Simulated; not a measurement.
Start from a 20-atom supercell of Al2O3 in the corundum structure (space group R-3c, No. 167) at its relaxed geometry.

```yaml
crystal:
  lattice:
    - [4.80798, 0.00000, 0.00000]
    - [0.00000, 5.55178, 4.37387]
    - [0.00000, -2.77589, 4.37387]
  atoms:
    - { symbol: Al, position: [0.00000, 0.35213, 0.70425] }
    - { symbol: Al, position: [0.50000, 0.85213, 0.20425] }
    - { symbol: Al, position: [0.00000, 0.14787, 0.29575] }
    - { symbol: Al, position: [0.50000, 0.64787, 0.79575] }
    - { symbol: Al, position: [0.00000, 0.64787, 0.29575] }
    - { symbol: Al, position: [0.50000, 0.14787, 0.79575] }
    - { symbol: Al, position: [0.00000, 0.85213, 0.70425] }
    - { symbol: Al, position: [0.50000, 0.35213, 0.20425] }
    - { symbol: O, position: [0.80616, 0.75000, 0.00000] }
    - { symbol: O, position: [0.30616, 0.25000, 0.50000] }
    - { symbol: O, position: [0.84692, 0.40308, 0.34692] }
    - { symbol: O, position: [0.34692, 0.90308, 0.84692] }
    - { symbol: O, position: [0.34692, 0.59692, 0.15308] }
    - { symbol: O, position: [0.84692, 0.09692, 0.65308] }
    - { symbol: O, position: [0.19384, 0.25000, 0.00000] }
    - { symbol: O, position: [0.69384, 0.75000, 0.50000] }
    - { symbol: O, position: [0.15308, 0.59692, 0.65308] }
    - { symbol: O, position: [0.65308, 0.09692, 0.15308] }
    - { symbol: O, position: [0.65308, 0.40308, 0.84692] }
    - { symbol: O, position: [0.15308, 0.90308, 0.34692] }
```

Method: PBE, spin-orbit coupling left out, earlier PAW set.

One neutral defect a cell, atoms relaxed at fixed cell.

One change was made to it. Results:

The pressure goes from zero to 7.6 GPa; the gap of the supercell shrinks by 5.64 eV to 0.22 eV; the largest displacement of a host atom from its site in the perfect cell is 0.33 Å; the total moment of the cell is 1.0 μB.

Question: Which of these changes matches the shifts?
(A) Zn on a Al site
(B) O on a Al site (antisite)
(C) B on a Al site
(D) Cr on a Al site, symmetric start

Answer: B, O on a Al site (antisite). For comparison, the pressure in the other runs: B on a Al site gives -1.1 GPa; Zn on a Al site gives 6.2 GPa; Cr on a Al site, symmetric start gives 4.1 GPa.

In so small a cell the defect repeats every few ångströms: this is an ordered compound, not a dilute defect. A case with no gap was solved on a k-mesh chosen for an insulator, which is coarse for it. The Cr case started from the unshaken host sites; the others started slightly shaken. The antisite was run from one set of starting moments; another magnetic solution may exist. No Hubbard U is applied and the magnetic state is the run's own (Al7CrO12 magnetic); small cells can't hold the antiferromagnetic order that many such compounds have, so gaps and moments can be off. Where the two band edges lie in opposite spin channels, the gap is a spin-flip gap.
